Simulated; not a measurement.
GaN: strain along the normal

GaN (zinc blende, F-43m, 11.375 Å³/atom at rest) under an equal strain ε in the (111) plane with the normal axis free, as in a coherent film. r2SCAN in a plane-wave DFT program (PAW, default set), 500 eV, 13×13×13 Γ-centred mesh, Fermi-Dirac smearing 0.05 eV; ions are relaxed within the symmetry of each cell.

Here s stands for strain and y for normal strain.

```
strain (%)  normal strain (%)
----------  -----------------
-1.25                    0.55
-0.83                    0.36
-0.42                    0.18
0.00                     0.00
0.42                    -0.18
0.83                    -0.35
1.25                    -0.53
2.50                        ?
```

Fit y against s with a straight line, and predict the withheld value at s = 2.50.

Means: s 0, y 0.004. About the means, the sum of products is -2.0905 and the sum of squares of s is 4.8556; the slope is their ratio. Least squares gives y = 0.004 - 0.4305·s. Residuals (row less fit): 0.008, -0.001, -0.005, -0.004, -0.003, 0.003, 0.004; standard error 0.005 (degrees of freedom: 5). The slope, -0.43 ± 0.00, is the elastic response of the normal axis. At the withheld row, y = 0.004 - 0.4305 × 2.50 = -1.072%. The calculation gives -1.04%, 0.032% above the prediction (2.0 % of the range of y in the table, the withheld row included). The row lies outside the fitted rows, so this is an extrapolation. The residuals are positive at both ends and negative in the middle, the mark of a slight curvature that the straight line leaves out.

One order more, fitted to all 13 runs of the series, follows each within 0.01, so the miss is the next term of a smooth law. GaN is here a metastable form; wurtzite is the usual one. Rows are the converged runs of the series near zero and its far end; series whose fitted rows scatter by over a few per cent of the range, as at a crossing or softening among them, aren't shown in this form. Most that stay on the fit to the last digits aren't either.
